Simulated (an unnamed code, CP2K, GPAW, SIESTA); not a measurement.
## One structure in several programs: BiN (P1, 4 atoms in the cell)

Band-structure calculation.

```yaml
crystal:
  lattice:
    - [3.61375, 0.00000, 0.00000]
    - [0.34592, 3.64429, 0.00000]
    - [0.07680, -0.00192, 5.31776]
  atoms:
    - { symbol: Bi, position: [0.64966, 0.90401, 0.96119] }
    - { symbol: Bi, position: [0.10100, 0.35162, 0.45974] }
    - { symbol: N, position: [0.69303, 0.94959, 0.54568] }
    - { symbol: N, position: [0.06529, 0.29865, 0.04431] }
```

Shared settings, as the unnamed code writes them: kpoints.mp_grid.grid = 5 5 3; scf.occupations.method = fermi_dirac; scf.occupations.width = 0.05 eV. Potentials and cutoffs stand in the table.

| code | model | gap along the path (eV) | smallest direct gap (eV) | cutoff |
|---|---|---|---|---|
| SIESTA | LDA PW92, numerical atomic orbitals DZP, PseudoDojo LDA standard norm-conserving potentials (rewritten from UPF to PSML) | 0.95 | 1.20 | grid 400 Ry |
| unnamed code | LDA (PW92), PAW files made with PBE | 1.33 (X–Γ–Y only) | 1.33 (X–Γ–Y only) | default |
| CP2K | LDA (Pade form), GPW, DZVP-MOLOPT-SR-GTH basis, GTH-PADE potentials (GTH_POTENTIALS) | 0.78 | 1.06 | grid 400 Ry |
| GPAW | LDA (Perdew-Wang 92), GPAW PAW datasets LDA (gpaw-data 1.0.1) | 0.95 | 1.23 | 900 eV |

On the unnamed code's run: spin-orbit coupling is off.

The unnamed code's path covers only X–Γ–Y, while the other programs' paths also run through L, Z, N, M and R. Its larger gaps in the table therefore can't be compared with theirs. On the 5 × 5 × 3 mesh, which all four share, the gaps lie close together: 1.14 eV (SIESTA), 1.16 eV (unnamed code), 1.04 eV (CP2K) and 1.14 eV (GPAW).

SIESTA and CP2K use small atom-centred bases, whose incompleteness enters pressures, forces and empty levels differently from a plane-wave cutoff.

The starting cell comes from a database of computed structures (which also holds hypothetical and non-ambient phases and stackings), without a prior relaxation at this level. Its lattice was rescaled by a random factor within 2.5 % of one.

Left out of this page: Quantum ESPRESSO and Elk (not drawn, or without a comparable value).

Keys are those of the unnamed code.
